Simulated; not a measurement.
Migration barriers of dopant-vacancy pairs in oxides: PBE bands (plane waves to 420 eV, PAW, climbing-image NEB) beside r2SCAN single points (500 eV) at the PBE geometries. Forward barriers of single hops from one start site per defect, which isn't always the lowest (a negative end over start marks a lower end), static nuclei, no finite-size correction. The rows are a random draw from the bands that converged and passed our checks of state and shape. Saddle orders were checked for a part of the study's bands only and are not shown. Vacancies start on their lattice site; split forms were not set up. Charge states are imposed.

| Defect | Route | Hop (Å), direction in the unit cell | End over start, densest mesh run (eV) | Cell and PBE mesh | r2SCAN k-points | PBE (eV) |
|---|---|---|---|---|---|---|
| Ti-vacancy pair (Ti on Zr, O vacant) in monoclinic ZrO2, charge +2 | a nearby O jumps into the vacancy (Ti-vacancy distance between ideal sites 2.06 → 3.84 Å) | 2.60 along (0.01, -0.10, -0.47) | 0.47 | 96 sites, Γ | same mesh | 1.28 |
| Ti-vacancy pair (Ti on Zr, O vacant) in monoclinic ZrO2, charge +2 | a nearby O jumps into the vacancy (Ti-vacancy distance between ideal sites 2.06 → 2.17 Å) | 2.44 along (0.00, -0.11, 0.44) | 0.04 | 96 sites, Γ | same mesh | 0.86 |
| Ti-vacancy pair (Ti on Zr, O vacant) in monoclinic ZrO2, charge +2 | a nearby O jumps into the vacancy (Ti-vacancy distance between ideal sites 2.06 → 2.08 Å) | 2.54 along (0.11, -0.44, 0.18) | -0.03 | 96 sites, Γ | same mesh | 0.83 |
| Al-vacancy pair (Al on Zr, O vacant) in monoclinic ZrO2, charge +1 | a nearby O jumps into the vacancy (Al-vacancy distance between ideal sites 2.06 → 2.17 Å) | 2.57 along (-0.01, -0.13, 0.46) | 0.04 | 96 sites, Γ | same mesh | 1.12 |
| Al-vacancy pair (Al on Zr, O vacant) in monoclinic ZrO2, charge +1 | a nearby O jumps into the vacancy (Al-vacancy distance between ideal sites 2.06 → 2.08 Å) | 2.82 along (0.12, -0.49, 0.21) | 0.00 | 96 sites, Γ | same mesh | 1.40 |
| Al-vacancy pair (Al on Zr, O vacant) in monoclinic ZrO2, charge +1 | a nearby O jumps into the vacancy (Al-vacancy distance between ideal sites 2.06 → 4.59 Å) (strongly reconstructed ends) | 1.96 along (0.12, 0.26, -0.21) | 0.65 | 96 sites, Γ | same mesh | 0.78 |
| Ti-vacancy pair (Ti on Zr, O vacant) in monoclinic ZrO2, charge +2 | a nearby O jumps into the vacancy (Ti-vacancy distance between ideal sites 2.06 → 4.59 Å) | 2.41 along (0.14, 0.33, -0.26) | 0.58 | 96 sites, Γ | same mesh | 0.90 |
| Al-vacancy pair (Al on Zr, O vacant) in monoclinic ZrO2, charge +1 | a nearby O jumps into the vacancy (Al-vacancy distance between ideal sites 2.06 → 3.84 Å) | 2.61 along (0.03, -0.10, -0.47) | 0.74 | 96 sites, Γ | same mesh | 1.26 |

Problem. What does r2SCAN give for each row, and how does it differ from PBE over these rows?

Solution. In the order of the rows: 1.36, 0.93, 0.89, 1.25, 1.49, 0.81, 0.93, 1.34 eV. Against PBE it lies higher in 8 of 8 rows and lower in 0 (differences of 0.03 eV or more). The mean difference is +0.07 eV (median +0.08) and the mean size 0.07 eV; the largest, +0.13 eV, is in row 4.
